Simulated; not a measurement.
An H-capped wurtzite InN nanowire along [0001], 12 atoms a period besides the caps, off equilibrium:

```yaml
crystal:
  lattice:
    - [17.50000, 0.00000, 0.00000]
    - [0.00000, 18.50000, 0.00000]
    - [0.00000, 0.00000, 5.79000]
  atoms:
    - { symbol: In, position: [0.39771, 0.44414, 0.00000] }
    - { symbol: N, position: [0.39771, 0.44414, 0.37600] }
    - { symbol: In, position: [0.39771, 0.55586, 0.50000] }
    - { symbol: N, position: [0.39771, 0.55586, 0.87600] }
    - { symbol: In, position: [0.50000, 0.38828, 0.50000] }
    - { symbol: N, position: [0.50000, 0.38828, 0.87600] }
    - { symbol: In, position: [0.50000, 0.61172, 0.00000] }
    - { symbol: N, position: [0.50000, 0.61172, 0.37600] }
    - { symbol: In, position: [0.60229, 0.44414, 0.00000] }
    - { symbol: N, position: [0.60229, 0.44414, 0.37600] }
    - { symbol: In, position: [0.60229, 0.55586, 0.50000] }
    - { symbol: N, position: [0.60229, 0.55586, 0.87600] }
    - { symbol: H, position: [0.31544, 0.39920, 0.90026] }
    - { symbol: H, position: [0.34863, 0.41733, 0.43550] }
    - { symbol: H, position: [0.31544, 0.60080, 0.40026] }
    - { symbol: H, position: [0.34863, 0.58267, 0.93550] }
    - { symbol: H, position: [0.50000, 0.29841, 0.40026] }
    - { symbol: H, position: [0.50000, 0.33466, 0.93550] }
    - { symbol: H, position: [0.50000, 0.70159, 0.90026] }
    - { symbol: H, position: [0.50000, 0.66534, 0.43550] }
    - { symbol: H, position: [0.68456, 0.39920, 0.90026] }
    - { symbol: H, position: [0.65137, 0.41733, 0.43550] }
    - { symbol: H, position: [0.68456, 0.60080, 0.40026] }
    - { symbol: H, position: [0.65137, 0.58267, 0.93550] }
```

Level of theory: PBE (plane waves to 420 eV, PAW). Mesh 1×1×6. No spin polarisation. Periodic along z alone, with about 11 Å of vacuum beside it. An idealised model, cut from the bulk lattice. Values not marked SOC lack spin–orbit coupling. Fermi–Dirac width 0.02 eV.

What forces act on the atoms (eV/Å, in the order given)?


```csv
atom,Fx,Fy,Fz
In1,-1.128,-0.651,-0.224
N2,0.240,0.138,0.471
In3,-1.128,0.651,-0.224
N4,0.240,-0.138,0.471
In5,0.000,-1.302,-0.224
N6,0.000,0.277,0.471
In7,0.000,1.302,-0.224
N8,0.000,-0.277,0.471
In9,1.128,-0.651,-0.224
N10,-0.240,0.138,0.471
In11,1.128,0.651,-0.224
N12,-0.240,-0.138,0.471
H13,0.028,0.016,0.011
H14,0.819,0.473,-0.259
H15,0.028,-0.016,0.011
H16,0.819,-0.473,-0.259
H17,0.000,0.032,0.011
H18,0.000,0.945,-0.259
H19,0.000,-0.032,0.011
H20,0.000,-0.945,-0.259
H21,-0.028,0.016,0.011
H22,-0.819,0.473,-0.259
H23,-0.028,-0.016,0.011
H24,-0.819,-0.473,-0.259
```
